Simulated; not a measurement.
Take Zr in the hcp (Mg type) structure (space group P6_3/mmc, No. 194; a = 3.1847 Å, c = 5.1172 Å) as the base.

Calculations: plane-wave PAW DFT at the PBEsol level (unnamed code 420 eV), spin-orbit coupling left out, earlier PAW set.

Base values:

The c/a ratio is 1.607 and the lattice parameter a is 3.185 Å.

Now apply this change: every Zr is replaced by La, then cell and atoms are relaxed.

Question: What happens to the c/a ratio and lattice parameter a?

Answer: The c/a ratio grows by 0.041, from 1.607 to 1.648; the lattice parameter a goes up by 0.4566 Å to 3.641 Å.

The hcp La cell is hypothetical: lanthanum's stable form at ambient conditions is double hcp (dhcp). Whether these cells are dynamically stable was not tested. All final runs are without spin polarisation.
